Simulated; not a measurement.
Consider CsPbBr3 in the cubic perovskite structure (space group Pm-3m, No. 221).

```
CELL_PARAMETERS angstrom
      6.00278     0.00000     0.00000
      0.00000     6.00278     0.00000
      0.00000     0.00000     6.00278
ATOMIC_POSITIONS crystal
  Cs 0.00000 0.00000 0.00000
  Pb 0.50000 0.50000 0.50000
  Br 0.00000 0.50000 0.50000
  Br 0.50000 0.50000 0.00000
  Br 0.50000 0.00000 0.50000
```

Cartesian axes are those of the cell as printed.

All numbers come from Kohn–Sham DFT with the PBE functional, run with PAW and 420 eV plane waves, spin-orbit coupling left out.

One thing is altered: biaxial strain −0.70 %, plane normal [001], relaxed out of plane (Cartesian); in-plane vectors clamped, the third vector and the atoms free.

### Question
How does this affect the out-of-plane strain, energy relative to the base and electron mass?

### Answer
The out-of-plane strain amounts to +0.22 %; the energy goes up by 0.6 meV/atom; the electron mass amounts to 0.091 mₑ out of plane, 0.81 mₑ in plane (at R).

With Pb present, leaving out spin-orbit coupling can change the band edges. The levels and masses belong to the bands next to the band gap. Masses are band curvatures over ±0.01 Å⁻¹ around the edge. Stability against distortions was not tested. Many cubic perovskites are stable only at high temperature; tilts and polar distortions were not tested. This is not the structure that CsPbBr3 has at room temperature and ambient pressure.
